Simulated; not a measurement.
Step 7 of a relaxation of a melt-quenched model of amorphous Si20Sn5O45. It is a model cell: composition and starting density were chosen by hand, and all elements were melted together.

```
SnO9Si4
1.0
   10.05373    -0.29480    -0.15335
   -0.29480    10.41568     0.09597
   -0.15335     0.09597    10.58366
Si Sn O
20 5 45
Cartesian
  5.90760   8.36395   0.76844
  2.09838   3.67886   5.68820
  2.05280   6.70750   2.00137
  6.29664   5.65744   2.18402
  3.25258   9.68758   1.80613
  0.12557   8.10289   8.17097
  8.46996   3.78710   7.69938
  4.41655   9.99389   7.14251
 -0.19812   5.85503   5.93203
  4.65512   7.43778   8.63571
  6.49282   1.75885   8.57936
  2.07960   6.09320   9.61338
  3.97895   5.55389   4.23861
  5.59042   7.52122   5.87953
  7.74050   1.08005   2.87471
  0.46213   2.69574   3.21756
  1.26646   3.16606   8.52361
  8.32998   0.15046   0.07864
  9.45975   5.45036   2.85572
  1.31047   1.16134   0.50195
  1.32300   9.78441   5.76813
  5.08348   2.90732   0.92179
  4.69633   1.59029   4.20327
  7.92242   9.22244   5.23113
  8.19455   6.53369  10.01589
  7.64172   0.76897   9.22235
  1.17158   4.98661   5.85309
  8.64658   4.60535   6.27804
  1.56132   2.10729   9.73489
  7.90041   5.47472   2.45924
  7.19764   2.78194   7.51489
  6.50997   2.07769   3.21889
  9.96738   0.04662   0.10552
  1.58105   4.64101   9.13375
  0.14151   7.16742   6.80349
  8.34960   4.80683   8.92751
  7.87485   1.19962   1.23411
  3.44242   0.12480   6.21218
  4.00196   8.89609   8.27673
  2.56473   5.99346   0.62609
  9.57820   6.16503   4.30270
  2.50301   8.25647   2.10607
  2.18458   2.92040   7.14989
  8.67290   7.95564   8.55593
  5.35067   5.15795   3.44896
  5.65946   2.54393   9.69369
  0.88445   9.46122   7.73146
  5.56484   7.58343   9.96769
  5.51600   0.82613   7.65108
  0.40893   6.60788   2.02612
  4.65097   9.38035   0.96877
  7.15631   9.98906   3.50195
  1.16791   2.13250   1.84165
  2.73026   5.86894   3.23238
  5.99340   7.26125   1.96178
  0.97077   7.25017   9.32896
  5.39689   9.18685   6.06463
  5.93414   4.76366   0.88849
  3.46897   6.36078   8.81488
 -0.02062   4.22408   2.98391
  9.77413   2.79010   7.89731
  4.26282   6.88600   5.14885
  7.33493   9.12712   0.55437
  3.85881   0.05874   3.07661
  3.55564   4.25820   5.16972
  5.61158   6.92058   7.41993
  6.96739   7.39015   5.09274
  2.54382   0.12815   0.73810
  1.52161   2.65972   4.50622
  9.23104   1.50474   3.49220
```

Calculation: PBE, scalar-relativistic without spin-orbit coupling (plane waves to 420 eV, PAW). Sampling: the zone centre alone; Fermi-Dirac width 0.02 eV; no spin polarisation.

Problem. Give the forces on the atoms.

Solution. 
| atom | Fx | Fy | Fz |
|---|---|---|---|
| Si1 | -0.14 | -0.04 | -0.01 |
| Si2 | -0.09 | 0.05 | 0.05 |
| Si3 | 0.11 | 0.03 | -0.08 |
| Si4 | -0.05 | -0.03 | -0.02 |
| Si5 | 0.09 | -0.05 | 0.02 |
| Si6 | -0.02 | -0.13 | -0.05 |
| Si7 | -0.03 | 0.07 | 0.21 |
| Si8 | -0.27 | 0.12 | 0.04 |
| Si9 | 0.08 | 0.13 | 0.05 |
| Si10 | -0.11 | 0.06 | -0.28 |
| Si11 | -0.23 | -0.11 | -0.12 |
| Si12 | 0.18 | 0.09 | -0.14 |
| Si13 | 0.09 | 0.19 | 0.00 |
| Si14 | -0.37 | 0.02 | 0.48 |
| Si15 | 0.10 | 0.04 | -0.12 |
| Si16 | 0.14 | 0.04 | -0.06 |
| Si17 | 0.06 | 0.08 | 0.04 |
| Si18 | 0.04 | -0.11 | -0.16 |
| Si19 | 0.01 | -0.06 | -0.10 |
| Si20 | 0.13 | 0.04 | -0.08 |
| Sn21 | 0.14 | 0.00 | 0.07 |
| Sn22 | -0.03 | -0.04 | -0.07 |
| Sn23 | -0.14 | -0.13 | 0.08 |
| Sn24 | -0.01 | 0.01 | 0.12 |
| Sn25 | -0.04 | -0.11 | -0.10 |
| O26 | 0.09 | -0.02 | 0.12 |
| O27 | 0.03 | -0.11 | 0.06 |
| O28 | 0.01 | 0.03 | 0.00 |
| O29 | -0.08 | -0.02 | 0.04 |
| O30 | -0.01 | -0.01 | 0.01 |
| O31 | 0.05 | 0.03 | 0.00 |
| O32 | 0.10 | 0.05 | 0.00 |
| O33 | -0.10 | -0.05 | -0.02 |
| O34 | -0.08 | -0.14 | 0.00 |
| O35 | 0.03 | 0.05 | 0.04 |
| O36 | 0.03 | -0.03 | -0.08 |
| O37 | -0.02 | 0.11 | 0.10 |
| O38 | 0.04 | 0.02 | -0.07 |
| O39 | 0.04 | -0.10 | 0.08 |
| O40 | -0.05 | 0.05 | 0.09 |
| O41 | -0.02 | -0.05 | -0.02 |
| O42 | -0.01 | 0.01 | 0.01 |
| O43 | -0.01 | 0.04 | -0.03 |
| O44 | -0.01 | -0.04 | 0.07 |
| O45 | 0.04 | 0.00 | -0.02 |
| O46 | -0.03 | -0.01 | 0.01 |
| O47 | 0.00 | 0.07 | -0.01 |
| O48 | 0.10 | 0.02 | 0.11 |
| O49 | 0.21 | 0.11 | 0.03 |
| O50 | -0.07 | -0.03 | 0.07 |
| O51 | 0.02 | -0.03 | 0.05 |
| O52 | -0.03 | -0.01 | -0.02 |
| O53 | -0.05 | 0.00 | 0.08 |
| O54 | -0.03 | -0.02 | 0.02 |
| O55 | 0.00 | 0.00 | 0.01 |
| O56 | 0.00 | -0.04 | 0.06 |
| O57 | 0.19 | -0.16 | -0.13 |
| O58 | 0.07 | 0.08 | 0.06 |
| O59 | -0.10 | -0.01 | 0.09 |
| O60 | -0.03 | 0.03 | -0.01 |
| O61 | 0.01 | 0.00 | -0.01 |
| O62 | 0.02 | -0.10 | -0.06 |
| O63 | 0.10 | 0.10 | 0.00 |
| O64 | 0.01 | -0.01 | -0.09 |
| O65 | -0.03 | -0.03 | 0.00 |
| O66 | 0.02 | 0.08 | -0.19 |
| O67 | 0.21 | -0.04 | -0.15 |
| O68 | -0.07 | 0.05 | -0.03 |
| O69 | -0.02 | 0.00 | -0.07 |
| O70 | -0.17 | -0.03 | 0.05 |
(forces in eV/Å)
